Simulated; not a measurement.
# GaN, response to strain

Base system: GaN in the wurtzite structure (space group P6_3mc, No. 186; a = 3.219 Å, c = 5.244 Å). Axes: x lies along a and z along c of the hexagonal cell.

Strains are applied to the cell and any free atomic positions relax; under biaxial strain the out-of-plane vector relaxes too; under stress the whole cell relaxes.

Computed with DFT with PBE, PAW potentials and a 420 eV plane-wave cutoff, no spin-orbit coupling, earlier PAW set.

Notes on the quantities. pressure: mean of the normal stresses, compression positive.

```json
[
 {"change": "base", "electron mass": "0.14 mₑ along c, 0.16 mₑ across (at Γ)", "band gap": "1.71 eV", "volume per atom": "11.76 Å³", "pressure": "0.00 GPa"},
 {"change": "biaxial strain −3.37 %, plane normal [001], relaxed out of plane", "electron mass": "0.15 mₑ out of plane, 0.19 mₑ in plane (at Γ)", "band gap": "1.80 eV", "volume per atom": "11.15 Å³", "pressure": "10.21 GPa"},
 {"change": "biaxial strain −1.74 %, plane normal [001], relaxed out of plane", "electron mass": "0.15 mₑ out of plane, 0.17 mₑ in plane (at Γ)", "band gap": "1.78 eV", "volume per atom": "11.44 Å³", "pressure": "4.97 GPa"},
 {"change": "biaxial strain +0.79 %, plane normal [001], relaxed out of plane", "electron mass": "0.14 mₑ out of plane, 0.15 mₑ in plane (at Γ)", "band gap": "1.64 eV", "volume per atom": "11.91 Å³", "pressure": "-2.04 GPa"},
 {"change": "biaxial strain +0.95 %, plane normal [001], relaxed out of plane", "electron mass": "0.14 mₑ out of plane, 0.15 mₑ in plane (at Γ)", "band gap": "1.62 eV", "volume per atom": "11.93 Å³", "pressure": "-2.44 GPa"},
 {"change": "isotropic strain −0.87 %", "electron mass": "0.16 mₑ along c, 0.17 mₑ across (at Γ)", "band gap": "1.88 eV", "volume per atom": "11.46 Å³", "pressure": "4.78 GPa"},
 {"change": "isotropic strain −0.69 %", "electron mass": "0.15 mₑ along c, 0.17 mₑ across (at Γ)", "band gap": "1.85 eV", "volume per atom": "11.52 Å³", "pressure": "3.74 GPa"},
 {"change": "tensor shear ε_xy = −2.34 %", "electron mass": "0.14 mₑ along z, 0.16 mₑ across (at Γ)", "band gap": "1.56 eV", "volume per atom": "11.75 Å³", "pressure": "0.03 GPa"},
 {"change": "uniaxial stress, 2 GPa tension along x", "electron mass": "0.14 mₑ along z, 0.16 mₑ across (at Γ)", "band gap": "1.67 eV", "volume per atom": "11.81 Å³", "pressure": "–"},
 {"change": "uniaxial stress, 1 GPa compression along x", "electron mass": "0.14 mₑ along z, 0.16 mₑ across (at Γ)", "band gap": "1.70 eV", "volume per atom": "11.74 Å³", "pressure": "–"}
]
```

Masses are band curvatures over ±0.01 Å⁻¹ around the edge. Beyond what the load breaks, stability against distortions was not tested.
